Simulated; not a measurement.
Base system: BAs in the zinc blende structure (space group F-43m, No. 216).

```
CELL_PARAMETERS angstrom
      0.00000     2.38395     2.38395
      2.38395     0.00000     2.38395
      2.38395     2.38395     0.00000
ATOMIC_POSITIONS crystal
  B  0.00000 0.00000 0.00000
  As 0.25000 0.25000 0.25000
```

Cartesian axes are those of the cell as printed.

Level of theory: Kohn–Sham DFT with the PBEsol functional, run with PAW and 420 eV plane waves, no spin-orbit coupling.

For the base:

```
Item                                Result
---------------------  -------------------
Band gap                           1.08 eV
Valence-band top at Γ  0.00, 0.00, 0.00 eV
Volume per atom                   13.55 Å³
```

Now apply this change: biaxial strain −1.67 %, plane normal [111], relaxed out of plane (Cartesian); in-plane vectors clamped, the third vector and the atoms free.

Predict the new band gap.

The band gap decreases by 0.12 eV, from 1.08 eV to 0.96 eV.

What happens to the in-plane stress?

The mean in-plane stress (compression positive) is +6.7 GPa.

How does this affect the valence-band top at Γ?

The valence-band top at Γ (three highest levels, from the VBM) becomes 0.00, 0.00, -0.21 eV (base: 0.00, 0.00, 0.00 eV).

What does the calculation give for the volume per atom after the change?

The volume per atom drops by 0.395 Å³, from 13.55 Å³ to 13.15 Å³.

No phonon test of stability was made.
